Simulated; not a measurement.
# Response to strain in TlBiS2

Consider TlBiS$_{2}$ (space group R-3m, No. 166; a = 4.157 Å, c = 22.334 Å (hexagonal axes)). Axes: x lies along a and z along c of the hexagonal cell.

Strains are applied to the cell and any free atomic positions relax.

Method: Kohn–Sham DFT with the PBE functional, run with PAW and 420 eV plane waves, no spin-orbit coupling.

| uniaxial strain ε_zz (%) | band gap (eV) |
|---|---|
| -3 | 0.29 |
| -2.4 | ? |
| -1.8 | 0.37 |
| -1.2 | 0.41 |
| -0.6 | 0.46 |
| 0 | 0.50 |

Q: Fit E_g = E₀ + Dε (ε in %) to the rows shown and predict the withheld row.

A: Least squares on the printed values gives E₀ = 0.50 eV, D = 70.5 meV per % of strain (largest residual 0.00 eV); this predicts 0.33 eV, and the run gives 0.33 eV, in agreement.

With Bi and Tl present, leaving out spin-orbit coupling can change the band edges. No phonon test of stability was made. The zero or small gap of TlBiS2 under uniaxial strain ε_zz = −3.00 % can change with the level of theory.
